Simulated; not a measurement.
We consider SrSnO3 (I4/mcm, No. 140, 10 atoms in the cell; start mp-12867; a measured phase of this formula has another space group), described by PBE0 (PAW).

Numerical settings: plane-wave cutoff 500 eV, 6×6×6 k mesh, gaussian smearing 0.02 eV, scalar-relativistic PAW data made under PBE.

Cell (relaxed with r²SCAN):

```
SnSrO3
1.0
   -2.83759     2.83759     4.11260
    2.83759    -2.83759     4.11260
    2.83759     2.83759    -4.11260
Sr Sn O
2 2 6
Direct
  0.75000   0.25000   0.50000
  0.25000   0.75000   0.50000
  0.00000   0.00000   0.00000
  0.50000   0.50000   0.00000
  0.30217   0.80217   0.10434
  0.69783   0.19783   0.89566
  0.80217   0.69783   0.50000
  0.19783   0.30217   0.50000
  0.25000   0.25000   0.00000
  0.75000   0.75000   0.00000
```

Problem. Predict the band gap.

Solution. 
- band gap: 4.20 eV (on the SCF k mesh)

Note: cell and atoms aren't relaxed at this level (pressure -0.9 GPa).

Spin–orbit coupling is not included.

The result took very roughly 10 core-minutes.

A start named mp-… is a Materials Project structure, which need not be a measured phase.
